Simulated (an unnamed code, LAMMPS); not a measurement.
**Amorphous carbon, 512 atoms, cooled at 50 K/ps under 6 GPa**

Cell 16.79 × 16.79 × 16.79 Å, C512, 512 atoms. Prepared with LCBOP (C.lcbop) (LAMMPS): heated to 4700 K at 1.8 g/cm3, cooled to 500 K at 50 K/ps under 6 GPa, released and minimised. 

Level of theory: PBE, support functions at accuracy medium on the grid of 420 eV (PAW; the unnamed code).

Basis: localised support functions (accuracy medium) on a full density matrix. k-points: zone centre alone; occupations: Fermi-Dirac, 0.050 eV; spin polarisation not allowed. No spin-orbit coupling.

Geometry partly relaxed: the largest remaining force component is 1.503 eV/Å.

The energy over the perfect crystal(s), per atom is 0.688 eV/atom, the electronic character of the cell comes out as no gap resolved at this smearing and the coordination (neighbours within 1.672 Å) comes out as 3.1 % 2-fold, 91.8 % 3-fold, 5.1 % 4-fold. The C-C bonds, mean ± spread is 1.450 ± 0.061 Å and the bond angles, mean ± spread is 118.4° ± 11.6°. The pressure comes out as 2.55 GPa. The cost of the final run comes out as around 60 core-minutes (rough), 17 SCF iterations, 11 GiB.
